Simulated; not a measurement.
Co on the Si site in CoSi (P2_13) (start: the Si site; 64-site cell, 4×4×4 shifted sampling), Co-rich (Δμ(Co) = -0.12 eV, Δμ(Si) = -1.09 eV, bounded by Co2Si (Pnma); only phases computed here count, gases as isolated molecules at 0 K). Computed with PBE, PAW (plane waves to 420 eV). In charge state 0 (not spin-polarised) the formation energy is 1.27 eV. The host crystal wasn't quite at rest in this cell, which can make this value too low, and no magnetic state of the defect was tried. The crystal has 4.60 × 10^22 Si sites per cm³.

### Question
Estimate the equilibrium concentration at 1100 K in the dilute limit, leaving out vibrational entropy and degeneracy.

### Answer
kT = 0.0948 eV; c = N exp(−E_f / kT) = 4.60 × 10^22 × exp(−13.4) ≈ 7 × 10^16 cm^-3. An error of 0.2 eV in E_f moves this by a factor of 8.
